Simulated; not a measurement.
Base system: a 12-atom supercell of TaS2 in the CdI2 type structure (space group P-3m1, No. 164; layered, stacked along the Cartesian z axis) at its relaxed geometry.

```
CELL_PARAMETERS angstrom
      6.65765     0.00000     0.00000
     -3.32882     5.76569     0.00000
     -1.66441    -2.88285     5.78549
ATOMIC_POSITIONS crystal
  Ta 0.00000 0.00000 0.00000
  Ta 0.00000 0.50000 0.00000
  Ta 0.50000 0.00000 0.00000
  Ta 0.50000 0.50000 0.00000
  S  0.30017 0.46684 0.26700
  S  0.30017 0.96684 0.26700
  S  0.80017 0.46684 0.26700
  S  0.80017 0.96684 0.26700
  S  0.69983 0.53316 0.73300
  S  0.69983 0.03316 0.73300
  S  0.19983 0.53316 0.73300
  S  0.19983 0.03316 0.73300
```

Calculations: PBE-D3(BJ) (plane waves to 420 eV, PAW, without spin-orbit coupling).

Before the change:

The mean distance from the defect site to its nearest host atoms comes out as 2.47 Å and the pressure is 0.0 GPa.

Now apply this change: a neutral S vacancy, atoms relaxed at fixed cell, starting from a slightly rattled geometry.

Q: How does this affect the largest displacement of a host atom from its site in the perfect cell, mean distance from the defect site to its nearest host atoms and pressure?

A: The largest displacement of a host atom from its site in the perfect cell comes out as 0.08 Å; the mean distance from the defect site to its nearest host atoms drops by 0.04 Å to 2.43 Å; the pressure goes from zero to -3.1 GPa.

The cell is small, so the values are those of an ordered compound at a high defect concentration; dilute-limit values will differ. All final runs are without spin polarisation. The host is the undistorted 1T structure: the charge-density wave that real 1T-TaS2 forms at low temperature doesn't fit in this cell and is left out.

The program is a quantum-chemistry and plane-wave code.
